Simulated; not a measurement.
# WSi2, response to strain

Consider WSi2 (space group I4/mmm, No. 139; relaxed with 0.1 eV smearing).

```
WSi2
1.0
   -1.61459     1.61459     3.93512
    1.61459    -1.61459     3.93512
    1.61459     1.61459    -3.93512
W Si
1 2
Direct
  0.00000   0.00000   0.00000
  0.33452   0.33452   0.00000
  0.66548   0.66548   0.00000
```

Cartesian axes are those of the cell as printed.

Strains are applied to the cell and any free atomic positions relax; under biaxial strain the out-of-plane vector relaxes too; under stress the whole cell relaxes.

All numbers come from PBE, no spin-orbit coupling, earlier PAW set.

Notes on the quantities. pressure: mean of the normal stresses, compression positive; energy relative to the base: free energy F.

| case | pressure | shortest interatomic distance | energy relative to the base |
|---|---|---|---|
| base | 0.0 GPa | 260.5 pm | 0 meV/atom |
| biaxial strain −3.80 %, plane normal [001], relaxed out of plane | 14.5 GPa | 257.0 pm | +67 meV/atom |
| biaxial strain +0.51 %, plane normal [001], relaxed out of plane | -1.7 GPa | 259.8 pm | +1.1 meV/atom |
| biaxial strain +4.36 %, plane normal [001], relaxed out of plane | -12.0 GPa | 255.7 pm | +73 meV/atom |
| isotropic strain −5.62 % | 55.4 GPa | 246.8 pm | +0.323 eV/atom |
| isotropic strain +1.31 % | (withheld) | 262.8 pm | (withheld) |
| isotropic strain +2.24 % | -12.5 GPa | 264.3 pm | +39 meV/atom |
| uniaxial strain ε_xx = +2.78 % | -5.3 GPa | 259.8 pm | +13 meV/atom |
| tensor shear ε_xy = −1.07 % | 0.1 GPa | 260.5 pm | +3.9 meV/atom |
| uniaxial stress, 0.5 GPa tension along z | – | 260.7 pm | 0.0 meV/atom |

Question: What belongs in the blanks?

Answer: 
- isotropic strain +1.31 %, pressure: -7.8 GPa
- isotropic strain +1.31 %, energy relative to the base: +14 meV/atom

Beyond what the load breaks, stability against distortions was not tested. The final runs are not spin-polarised.
